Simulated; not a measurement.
An input for (PbS)6/(YAs)6 rock salt (001) superlattice on PbS (YAs held in this type, which need not be the stable form):

Input:
```yaml
crystal:
  lattice:
    - [4.249393554, 0.0, 0.0]
    - [0.0, 4.249393554, 0.0]
    - [0.0, 0.0, 35.163893009]
  atoms:
    - { symbol: Pb, position: [0.0, 0.0, 0.0] }
    - { symbol: S, position: [0.5, 0.5, 0.0] }
    - { symbol: Pb, position: [0.5, 0.5, 0.0853898] }
    - { symbol: S, position: [0.0, 0.0, 0.0853898] }
    - { symbol: Pb, position: [0.0, 0.0, 0.1707796] }
    - { symbol: S, position: [0.5, 0.5, 0.1707796] }
    - { symbol: Pb, position: [0.5, 0.5, 0.2561694] }
    - { symbol: S, position: [0.0, 0.0, 0.2561694] }
    - { symbol: Pb, position: [0.0, 0.0, 0.3415592] }
    - { symbol: S, position: [0.5, 0.5, 0.3415592] }
    - { symbol: Pb, position: [0.5, 0.5, 0.426949] }
    - { symbol: S, position: [0.0, 0.0, 0.426949] }
    - { symbol: Y, position: [0.0, 0.0, 0.5102824] }
    - { symbol: As, position: [0.5, 0.5, 0.5102824] }
    - { symbol: Y, position: [0.5, 0.5, 0.5915592] }
    - { symbol: As, position: [0.0, 0.0, 0.5915592] }
    - { symbol: Y, position: [0.0, 0.0, 0.6728361] }
    - { symbol: As, position: [0.5, 0.5, 0.6728361] }
    - { symbol: Y, position: [0.5, 0.5, 0.7541129] }
    - { symbol: As, position: [0.0, 0.0, 0.7541129] }
    - { symbol: Y, position: [0.0, 0.0, 0.8353898] }
    - { symbol: As, position: [0.5, 0.5, 0.8353898] }
    - { symbol: Y, position: [0.5, 0.5, 0.9166667] }
    - { symbol: As, position: [0.0, 0.0, 0.9166667] }
basis:
  ecutwfc: 420
  ecutrho_ratio: 4
  xc_grid: 2
kpoints:
  mp_grid: { grid: [9, 9, 1] }
hamiltonian:
  xc: pbe
  dispersion: none
  pseudopotentials: { kind: paw }
scf:
  n_extra_bands: 38
  occupations: { method: fermi_dirac, width: 0.05 }
output:
  forces: true
  stress: true
relax:
  f_tol: 0.02
  max_steps: 60
  cell: { fix: [a, b, angles], stress_tol: 0.08 }
```

Level of theory: PBE (plane waves to 420 eV, PAW). No spin–orbit coupling. Its k-point mesh 9×9×1, Fermi–Dirac width 0.05 eV.

Q: Write the closing report of this run, without the band table and long remarks, to eight decimals at most.

A: 
```
SCF converged after 12 iterations
Free energy (F): -129104.915832 eV
Harris-Foulkes:  -129104.915832 eV  (|F-HF|=2.04e-10)
Internal energy: -129104.910957 eV  (E = F + TS)
E sigma→0 (E₀):  -129104.913395 eV
Entropy (-TS):   -0.004875 eV (-0.203 meV/atom)
Fermi energy:    8.964511 eV
--- Per-component energies (eV) ---
  E_band       = -2498.285698
  E_kinetic    = 4800.781278
  E_local      = -36146.231318  (includes V_loc(G=0)·N_el)
  E_nonlocal   = -1457.306382
  E_hartree    = 17120.290743
  E_xc         = -3428.003052
  E_vxc        = -2995.081229  (∫ρ·V_xc dr)
  E_paw        = -93984.232820  (= ΣΔE_a)
  E_vpaw       = -941.028790  (= ΣTr[D̂ρ^β])
  E_aug_tail   = 0.000363  (compensation charges beyond the density's cutoff)
  E_ewald      = -16010.209770
  E_smearing   = -0.004875  (= −TS)
  E_closure    = 0.000000  (closes the sum)
  Σ components = -129104.915832   (vs F -129104.915832, Δ=0.00e0)
--- Forces (eV/Å), atoms counted from 1 ---
  atom   1  Pb    0.00000000     0.00000000    -0.01481650
  atom   2  S      0.00000000     0.00000000    -0.01268896
  atom   3  Pb     0.00000000     0.00000000     0.00295724
  atom   4  S      0.00000000     0.00000000     0.01119342
  atom   5  Pb     0.00000000     0.00000000    -0.00275861
  atom   6  S      0.00000000     0.00000000    -0.01389419
  atom   7  Pb     0.00000000     0.00000000     0.00275861
  atom   8  S      0.00000000     0.00000000     0.01389419
  atom   9  Pb     0.00000000     0.00000000    -0.00295724
  atom  10  S      0.00000000     0.00000000    -0.01119342
  atom  11  Pb     0.00000000     0.00000000     0.01481650
  atom  12  S      0.00000000     0.00000000     0.01268896
  atom  13  Y      0.00000000     0.00000000    -0.00509631
  atom  14  As     0.00000000     0.00000000    -0.00672502
  atom  15  Y      0.00000000     0.00000000    -0.00065164
  atom  16  As    0.00000000     0.00000000     0.00320916
  atom  17  Y      0.00000000     0.00000000     0.00197587
  atom  18  As     0.00000000     0.00000000     0.00245816
  atom  19  Y      0.00000000     0.00000000    -0.00197587
  atom  20  As     0.00000000     0.00000000    -0.00245816
  atom  21  Y      0.00000000     0.00000000     0.00065164
  atom  22  As    0.00000000     0.00000000    -0.00320916
  atom  23  Y      0.00000000     0.00000000     0.00509631
  atom  24  As     0.00000000     0.00000000     0.00672502
  max |Σ_I F_I| component: 1.73e-18 eV/Å
--- Stress (GPa, compression-positive) ---
       -2.390425       0.000000       0.000000
        0.000000      -2.390425       0.000000
        0.000000       0.000000       0.019537
  P = ⅓ Tr σ = -1.5871 GPa (-15.871 kbar)
--- Relaxed structure (5 steps of the walk, 5 accepted, 1 SCFs on fresh bases) ---
  F+E_penalty+E_count = -129104.91583197 eV   max|allowed force component| = 1.482e-2 eV/Å   (the final SCF, on the basis selected at the relaxed cell)
  cell:  # Å, volume = 641.7546 Å³
    - [4.24939355, 0.0, 0.0]
    - [0.0, 4.24939355, 0.0]
    - [0.0, 0.0, 35.53981008]
  atoms:
    - { symbol: Pb, position: [0.0, 0.0, -0.00187131] }
    - { symbol: S, position: [0.50000000, 0.50000000, -0.00463880] }
    - { symbol: Pb, position: [0.50000000, 0.50000000, 0.08789367] }
    - { symbol: S, position: [0.0, 0.0, 0.08874492] }
    - { symbol: Pb, position: [0.0, 0.0, 0.16954979] }
    - { symbol: S, position: [0.50000000, 0.50000000, 0.16861697] }
    - { symbol: Pb, position: [0.50000000, 0.50000000, 0.25739922] }
    - { symbol: S, position: [0.0, 0.0, 0.25833205] }
    - { symbol: Pb, position: [0.0, 0.0, 0.33905534] }
    - { symbol: S, position: [0.50000000, 0.50000000, 0.33820410] }
    - { symbol: Pb, position: [0.50000000, 0.50000000, 0.42882032] }
    - { symbol: S, position: [0.0, 0.0, 0.43158781] }
    - { symbol: Y, position: [0.0, 0.0, 0.50895012] }
    - { symbol: As, position: [0.50000000, 0.50000000, 0.51055833] }
    - { symbol: Y, position: [0.50000000, 0.50000000, 0.59190207] }
    - { symbol: As, position: [0.0, 0.0, 0.59132197] }
    - { symbol: Y, position: [0.0, 0.0, 0.67265414] }
    - { symbol: As, position: [0.50000000, 0.50000000, 0.67294114] }
    - { symbol: Y, position: [0.50000000, 0.50000000, 0.75429488] }
    - { symbol: As, position: [0.0, 0.0, 0.75400788] }
    - { symbol: Y, position: [0.0, 0.0, 0.83504695] }
    - { symbol: As, position: [0.50000000, 0.50000000, 0.83562705] }
    - { symbol: Y, position: [0.50000000, 0.50000000, 0.91799890] }
    - { symbol: As, position: [0.0, 0.0, 0.91639069] }
```

Cost: roughly 12 core-minutes.
